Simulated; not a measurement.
**KMgF3: response to strain**

Take KMgF₃ in the cubic perovskite structure (space group Pm-3m, No. 221; a = 4.054 Å) as the base. Axes: x, y, z lie along the cube axes.

Strains are applied to the cell and any free atomic positions relax; under biaxial strain the out-of-plane vector relaxes too.

Level of theory: PBE (PAW; 420 eV plane waves; no spin-orbit coupling).

Notes on the quantities. in-plane stress: mean in-plane stress (compression positive).

```json
[
 {"case": "biaxial strain +0.60 %, plane normal [001], relaxed out of plane", "out-of-plane strain": "?", "in-plane stress": "-0.8 GPa"},
 {"case": "biaxial strain +1.20 %, plane normal [001], relaxed out of plane", "out-of-plane strain": "-0.73 %", "in-plane stress": "-1.5 GPa"},
 {"case": "biaxial strain +1.80 %, plane normal [001], relaxed out of plane", "out-of-plane strain": "?", "in-plane stress": "?"},
 {"case": "biaxial strain +3.00 %, plane normal [001], relaxed out of plane", "out-of-plane strain": "-1.73 %", "in-plane stress": "?"}
]
```

Q: What belongs in the blanks?

A: 
- biaxial strain +0.60 %, plane normal [001], relaxed out of plane, out-of-plane strain: -0.36 %
- biaxial strain +1.80 %, plane normal [001], relaxed out of plane, out-of-plane strain: -1.08 %
- biaxial strain +1.80 %, plane normal [001], relaxed out of plane, in-plane stress: -2.2 GPa
- biaxial strain +3.00 %, plane normal [001], relaxed out of plane, in-plane stress: -3.5 GPa

No phonon test of stability was made.
